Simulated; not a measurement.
## ZrO2 under a change: O vacancy

The parent structure is a 12-atom supercell of ZrO2 (space group P4_2/nmc, No. 137; a = 3.6210 Å, c = 5.2828 Å) at its relaxed geometry.

It is then changed as follows: one O atom is removed, atoms relaxed at fixed cell, starting from a slightly rattled geometry.

Level of theory: Kohn–Sham DFT with the PBE functional, run with PAW and 420 eV plane waves, without spin-orbit coupling. Settings: 5×5×5 k-points, 0.01 eV Fermi–Dirac smearing.

The pressure goes from zero to -2.2 GPa and the largest displacement of a host atom from its site in the perfect cell is 0.15 Å. The mean distance from the defect site to its nearest host atoms falls by 0.02 Å to 2.06 Å.

In so small a cell the defect repeats every few ångströms: this is an ordered compound, not a dilute defect. Seeded moments were not kept for O vacancy. The defect cell is spin-polarised and ends with 0.0 μB. This is not the structure that ZrO2 has at room temperature and ambient pressure.
